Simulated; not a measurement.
We consider ZrAl3 (I4/mmm, No. 139), described by PBEsol (PAW).

Total energies, extrapolated to zero smearing (they compare only within this program, potentials and cutoff):

```json
[
 {"system": "ZrAl3 (I4/mmm, No. 139), relaxed", "energy (eV/atom)": "-1426.0720"},
 {"system": "hcp Zr", "energy (eV/atom)": "-4128.6357"},
 {"system": "fcc Al", "energy (eV/atom)": "-524.5471"}
]
```

Q: Work out the formation enthalpy per atom.

A: ΔH_f ≈ ΔE = -1426.0720 − [1 × (-4128.6357) + 3 × (-524.5471)]/4 = -0.503 eV/atom (0 K, no vibrations). The reference value is -0.502 ± 0.01 eV/atom (measured, 298 K, copied from a table, unchecked, no zero-point or thermal correction; as tabulated in Wang et al. (2021), doi:10.1038/s41598-021-94550-5), a difference of -0.001 eV/atom.

The PAW data were made under PBE.
